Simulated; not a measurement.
Input and output of a self-consistent single point for Al2O3 (R-3c, 10 atoms in the cell) (unnamed code).

Level of theory: HSE06, PAW files made with PBE (plane waves; the unnamed code).

```yaml
crystal:
  lattice:
    - [2.42150, 1.39805, 4.40662]
    - [-2.42150, 1.39805, 4.40662]
    - [0.00000, -2.79610, 4.40662]
  atoms:
    - { symbol: Al, position: [0.14790, 0.14790, 0.14790] }
    - { symbol: Al, position: [0.85210, 0.85210, 0.85210] }
    - { symbol: Al, position: [0.35210, 0.35210, 0.35210] }
    - { symbol: Al, position: [0.64790, 0.64790, 0.64790] }
    - { symbol: O, position: [0.94386, 0.55614, 0.25000] }
    - { symbol: O, position: [0.05614, 0.44386, 0.75000] }
    - { symbol: O, position: [0.25000, 0.94386, 0.55614] }
    - { symbol: O, position: [0.75000, 0.05614, 0.44386] }
    - { symbol: O, position: [0.55614, 0.25000, 0.94386] }
    - { symbol: O, position: [0.44386, 0.75000, 0.05614] }
```

Reference input (self-consistent single point, DFT, PBE0, plane waves, PAW files made with PBE): basis.ecutwfc = 420 eV; kpoints.mp_grid.grid = 4 4 4; hamiltonian.xc = pbe0; hamiltonian.pseudopotentials = {kind: paw} (the program's default PAW files); scf.occupations.method = fixed. This run's input differs from it in these lines:

Unnamed-code input:
```diff
@@ -22,3 +22,3 @@
 hamiltonian:
-  xc: pbe0
+  xc: hse06
   pseudopotentials: { paw: { folder: ./paw }, kind: paw }
```

Output (repeated stretches shortened):

```
   [... inner SCF lines left out ...]
SCF 1 stopped early in 4 iterations: F = -5569.638409 eV  dr2 = 1.98e-3
Functional: x = pbe(κ = 0.804, μ = 0.2195149727645171) + 0.25 (exact − pbe) at short range (hse, ω = 0.20786987370883472 Å⁻¹), c = pbe(β = 0.06672455060314922); HSE06 as pw.x's `hse` composes it (authors' and Libxc's form: `xc: wpbeh`)
Exchange kernel: α = 0.2500, screened, ω = 0.2079 Å⁻¹, Wigner–Seitz truncation, v(0) = 1043.9953 eV·Å³, q-mesh 4×4×4, nearest image of the exchange supercell L = 19.37 Å, pair-density grid 24×24×24, without the augmentation charges, whose exchange [...]
SCF 2 stopped early in 5 iterations: F = -5570.834000 eV  dr2 = 1.96e-6
hybrid outer 1: dexx = +1.758e-2 eV, tail = 3.04e-5 eV
Exchange kernel: α = 0.2500, screened, ω = 0.2079 Å⁻¹, Wigner–Seitz truncation, v(0) = 1043.9953 eV·Å³, q-mesh 4×4×4, nearest image of the exchange supercell L = 19.37 Å, pair-density grid 24×24×24, without the augmentation charges, whose exchange [...]
SCF 3 converged in 4 iterations: F = -5570.834113 eV  dr2 = 1.85e-9
hybrid outer 2: dexx = +2.443e-7 eV, tail = 1.20e-8 eV, Δε = 9.31e-4 eV (about 2.28e-5 eV left of the loop's levels), ΔF = 3.06e-3 eV/Å (tail 2.97e-4)
hybrid SCF converged: 2 outer / 9 inner (+4 warm-up), last move |dexx| = 2.44e-7 eV, tail = 1.20e-8 eV
Stability not checked (fock_operator)
Free energy (F): -5570.834113 eV
Frozen-core exchange: fock
Internal energy: -5570.834113 eV  (E = F + TS)
E sigma→0 (E₀):  -5570.834113 eV
Fermi energy:    5.793186 eV
--- Forces (eV/Å), atoms counted from 1 ---
  atom   1  Al    -0.00000000     0.00000000     0.03139112
  atom   2  Al     0.00000000    -0.00000000    -0.03139112
  atom   3  Al    -0.00000000    -0.00000000    -0.03139112
  atom   4  Al     0.00000000     0.00000000     0.03139112
   [... lines left out ...]
  atom  10  O      0.03139009     0.05436923    -0.00000000
--- Stress (GPa, compression-positive) ---
      -13.391812       0.000000       0.000000
        0.000000     -13.391812       0.000000
       -0.000000       0.000000     -12.509319
  P = ⅓ Tr σ = -13.0976 GPa (-130.976 kbar)
  The stress holds the Pulay correction. Without it, at fixed plane waves, as pw.x and ABINIT print it: P = -13.3907 GPa
```

The run converged, with 13 iterations in all over 3 SCF loops. Against the reference run the pressure stays at -13.10 GPa, the largest force goes from 0.059 to 0.063 eV/Å and the gap on the mesh goes from 8.154 to 7.408 eV.

The starting cell comes from a database of computed structures (which also holds hypothetical and non-ambient phases and stackings), without a prior relaxation at this level. Its lattice was rescaled by a random factor within 2.5 % of one. With a pressure of about -13 GPa the cell is away from its equilibrium volume at this level. The unnamed code's pressure includes its estimate of the finite-basis (Pulay) stress.

Cost on one core of a shared machine: roughly 30 s.
